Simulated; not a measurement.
**Effect of pressure −2 GPa on hypothetical P6_3/mmc PtSe2**

Start from PtSe2 in the 2H-MoS2 type structure (space group P6_3/mmc, No. 194; a = 3.591 Å, c = 11.251 Å; a hypothetical phase, not in the database extracts checked; layered, stacked along the Cartesian z axis).

It is then changed as follows: hydrostatic tension (pressure −2 GPa).

Computed with r2SCAN+rVV10, without spin-orbit coupling. Settings: 15×15×4 k-points, 0.05 eV Fermi–Dirac smearing.

| quantity | base | changed | shift |
|---|---|---|---|
| volume per atom | 20.94 Å³ | 22.36 Å³ | +1.413 Å³ |
| density | 9.33 g/cm³ | 8.74 g/cm³ | -0.59 g/cm³ |
| c/a ratio | 3.133 | 3.220 | +0.087 |
| shortest interatomic distance | 2.554 Å | 2.561 Å | +0.007 Å |
| enthalpy H = E + PV relative to the base's energy | – | -0.27 eV/atom | – |
| band gap | zero | zero | – |

Final structure:

```
PtSe2
1.0
    3.63663     0.00000     0.00000
   -1.81831     3.14941     0.00000
    0.00000     0.00000    11.71160
Pt Se
2 4
Direct
  0.33333   0.66667   0.25000
  0.66667   0.33333   0.75000
  0.33333   0.66667   0.62479
  0.66667   0.33333   0.12479
  0.66667   0.33333   0.37521
  0.33333   0.66667   0.87521
```

Load acts through the strain it causes; cell and atoms are relaxed under it. Stability against distortions was not tested. The final runs are not spin-polarised. Magnetic order was not tested for this hypothetical metallic phase.
